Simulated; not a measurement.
System: cubic perovskite TlCdF₃. Method: PBEsol (PAW).

Run with plane-wave cutoff 520 eV, 8×8×8 k mesh, Fermi–Dirac smearing 0.01 eV, scalar-relativistic PAW data made under PBE.

Equation-of-state points:

```
V (Å³/atom)  E − E_lowest (meV/atom)  P (GPa)
-----------  -----------------------  -------
16.001                         14.49     4.84
16.341                          6.17     3.03
16.682                          1.48     1.42
17.022                          0.00     0.00
17.363                          1.37    -1.26
17.703                          5.27    -2.38
18.044                         11.40    -3.37
```

### Question
Estimate the bulk modulus from the pressures at 16.682 and 17.363 Å³/atom, and compare it with a fit to all energies.

### Answer
B = −V dP/dV. Between V = 16.682 and 17.363 Å³/atom, dP/dV = (-1.26 − (1.42))/(17.363 − 16.682) = -3.94 GPa per Å³/atom; at the midpoint 17.023 Å³/atom this gives B ≈ 67.0 GPa. The third-order Birch–Murnaghan fit gives V0 = 17.022 Å³/atom, B0 = 67.0 GPa, B′ = 5.0, which lies within 1 % of that estimate.

Measured, for comparison: equilibrium volume per atom 17.04 Å³/atom (temperature not stated, no zero-point or thermal correction, from a published cell, temperature and pressure not stated; as tabulated in Moreira and Dias (2007), arXiv:cond-mat/0703451). Computed less measured: equilibrium volume per atom -0.1 %. A static lattice is as a rule a little smaller and stiffer than an uncorrected measurement, which can account for part of this in the equilibrium volume per atom.

Note: the relaxation could not lower the start's symmetry, so the cell can be a saddle point above a distorted one.

Spin–orbit coupling is not included; it can shift volumes and moduli of such heavy elements.
